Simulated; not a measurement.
Start of a relaxation of cubic ZrO2 (1 1 1) on zinc-blende InAs (1 1 1) (film strained to the substrate, faces as cut), prepared with a machine-learned potential:

```xyz
72
Lattice="7.5759 0.0000 0.0031 -3.7879 6.5609 0.0314 2.8530 1.7685 26.3734" Properties=species:S:1:pos:R:3 pbc="T T T"
As     2.8719     4.0993     2.2988
As    -1.3855     6.4752     2.2092
As    -1.1294     2.2343     1.7179
As     5.5434     4.3376     5.6616
As     1.6909     6.6673     5.5742
As     1.5574     2.2204     5.6079
As     0.4421     4.4196     9.0366
As     4.1742     6.5958     9.2124
As     4.1881     2.2232     9.1880
As     2.7858     4.0758    12.9592
As    -1.0236     6.1888    12.7850
As     6.5047     1.9593    12.5925
In     0.3284     4.5203     1.7499
In    -3.9203     6.3846     1.2219
In     3.8569     1.8771     1.1913
In     2.9813     4.3993     4.9946
In    -0.8864     6.6249     4.8742
In     6.6949     2.2252     4.4249
In     5.4399     4.4338     8.3288
In     1.6864     6.6577     8.2504
In     1.6957     2.1826     8.2632
In     0.4836     4.3069    11.6793
In     4.0426     6.1533    11.8645
In     3.8272     1.8898    11.8242
O      2.9565     1.1466    15.5005
O      5.6335     1.7565    14.1701
O      0.9718     4.6786    15.4864
O      4.8861     4.6389    15.4896
O      1.5088     7.0110    16.7472
O      4.4330     7.0647    16.5858
O      2.9067     3.4059    16.5334
O      6.7207     2.9866    16.4952
O      3.2703     5.3460    18.0291
O      6.8113     5.5381    17.7082
O      4.7506     2.6601    18.2255
O      8.6034     2.6381    18.1565
O      5.2558     4.9690    19.7094
O      1.2245     4.9624    19.5968
O      6.6724     1.1085    19.2473
O      2.8382     1.1311    19.2358
O      7.0873     3.2774    20.6268
O      3.3004     3.3574    20.7918
O      4.6655     7.0559    21.0798
O      0.9920     7.2995    21.0293
O      8.8465     2.7736    22.4334
O      5.3959     3.0469    22.6421
O      6.6834     5.7096    22.1183
O      2.7344     5.5184    22.2701
O     -0.4391     7.9334    23.3926
O      3.3091     7.7329    23.6519
O      0.7788     4.8404    23.9553
O      4.8581     5.3785    23.9642
O      1.1746     7.1085    25.1878
O      5.6326     7.6498    25.5453
O      2.9812     3.6494    24.8160
O      6.6520     3.1790    25.3638
Zr     2.9610     5.4836    15.9799
Zr    -0.8714     5.6642    15.6581
Zr     4.7601     2.4117    15.8919
Zr     1.1385     2.4771    15.9615
Zr     6.6097     3.5882    18.5960
Zr     2.8332     3.4720    18.7721
Zr     4.6959     6.8048    18.6944
Zr     0.9886     6.8907    18.7405
Zr    -1.0292     7.9555    21.4439
Zr     2.8438     8.0576    21.5951
Zr     0.8469     4.6688    21.6218
Zr     4.7098     4.8383    21.7212
Zr     2.6972     5.7677    24.3754
Zr     6.7206     6.2046    24.3859
Zr     4.7939     2.5518    24.5332
Zr     8.5129     2.6497    24.4945
```

Calculation: PBE (plane waves to 420 eV, PAW). Spin–orbit coupling is left out; the runs are not spin-polarised. Its k-point mesh 4×4×1, Fermi–Dirac width 0.05 eV.

Held fixed: cell quantities a, b, gamma; free forces relaxed under 0.04 eV/Å.

Q: What does it relax into, and how much energy is released?

A: The energy falls by 2.629 eV, and the end has space group P1.

```xyz
72
Lattice="7.5758 -0.0002 0.0258 -3.7880 6.5606 0.0709 2.9319 1.9720 26.5331" Properties=species:S:1:pos:R:3 pbc="T T T"
As     2.4402     3.8573     2.2152
As    -1.3810     6.0633     2.1079
As    -1.2778     1.8494     2.0853
As     4.9924     3.9027     5.7563
As     1.1721     6.0682     5.7080
As     1.1583     1.6783     5.7028
As    -0.0685     3.8312     9.2212
As     3.6652     6.0104     9.4605
As     3.6923     1.6547     9.1973
As     2.3671     3.6058    13.1529
As    -1.2707     5.9288    12.9319
As     6.1662     1.6499    12.6181
In     0.0458     4.0083     0.9803
In    -3.9939     6.1097     1.4218
In     3.7632     1.6940     1.3999
In     2.4719     3.8691     4.8950
In    -1.3646     6.1000     4.7981
In     6.2228     1.7148     4.8110
In     4.9555     3.8851     8.4399
In     1.1942     6.0361     8.3967
In     1.1518     1.6112     8.3799
In     0.0278     3.8663    11.8734
In     3.7193     5.8035    12.1988
In     3.5432     1.5862    11.8541
O      3.2418     1.4895    15.5924
O      5.9975     2.0274    14.4180
O      1.2758     5.2184    15.6476
O      5.0495     5.0611    15.6317
O      1.7960     7.4799    17.0223
O      4.6408     7.5389    16.7419
O      3.1813     3.7781    16.6498
O      7.0250     3.5099    16.5865
O      3.5195     5.7526    18.1934
O      6.8312     5.9565    17.8626
O      5.0687     3.1189    18.3676
O      8.8933     3.0965    18.2952
O      5.4290     5.3459    19.8948
O      1.3697     5.4272    19.7055
O      7.0198     1.4517    19.4405
O      3.1428     1.5516    19.3253
O      7.3451     3.6896    20.7398
O      3.3446     3.7778    20.9173
O      5.0191     7.4752    21.2462
O      1.2845     7.8315    21.1936
O      8.9474     3.1343    22.6105
O      5.5907     3.4369    22.7411
O      7.0159     6.0663    22.2801
O      3.0162     5.9456    22.3305
O     -0.3481     8.3437    23.5472
O      3.5326     8.1196    23.8699
O      1.0663     5.1917    24.1349
O      5.1060     5.8192    24.0747
O      1.3232     7.5007    25.2266
O      5.9030     7.9826    25.7814
O      3.2931     3.9693    24.9243
O      6.8751     3.5538    25.5952
Zr     3.2260     5.9286    16.2199
Zr    -0.6374     6.0380    15.7584
Zr     5.0669     2.7687    16.0108
Zr     1.4325     2.9194    16.0471
Zr     6.9227     4.0744    18.7132
Zr     3.1416     3.8590    18.8752
Zr     5.0464     7.1726    18.8513
Zr     1.3499     7.3708    18.9942
Zr    -0.7206     8.3683    21.5856
Zr     3.1988     8.4834    21.7613
Zr     1.1728     5.0034    21.7429
Zr     4.9813     5.2649    21.8955
Zr     2.9409     6.1628    24.5384
Zr     7.0036     6.5761    24.4642
Zr     5.0661     2.9321    24.6213
Zr     8.7708     2.9719    24.6720
```
